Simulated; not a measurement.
## NiCl (P6₃mc, No. 186; start mp-1186339)

Method: LDA (plane waves, PAW).

Settings: plane-wave cutoff 520 eV, 18×18×10 k mesh (along the axes of the cell as run), Fermi–Dirac smearing 0.05 eV, spin-polarised start, scalar-relativistic PAW data made under PBE.

Cell (relaxed with PBEsol):

```yaml
crystal:
  lattice:
    - [3.49927, 0.00000, 0.00000]
    - [-1.74963, 3.03045, 0.00000]
    - [0.00000, 0.00000, 6.28299]
  atoms:
    - { symbol: Ni, position: [0.33333, 0.66667, 0.36155] }
    - { symbol: Ni, position: [0.66667, 0.33333, 0.86155] }
    - { symbol: Cl, position: [0.33333, 0.66667, 0.01346] }
    - { symbol: Cl, position: [0.66667, 0.33333, 0.51346] }
```

```
Property                                          Result
-----------------------------------------------  -------
magnetic moment (largest site, within a sphere)  0.64 μB
```

Note: the magnetic order (ferromagnetic) was assumed, not searched for or taken from measurement; cell and atoms aren't relaxed at this level (largest force 0.05 eV/Å, pressure -4.4 GPa); functionals without U or exact exchange can leave correlated insulators metallic, so the missing gap need not be real.

Moments are spin moments.

Computed values are for the static lattice.

A start named mp-… is a Materials Project structure, which can be a computed phase never made.

The program is a first-principles code.
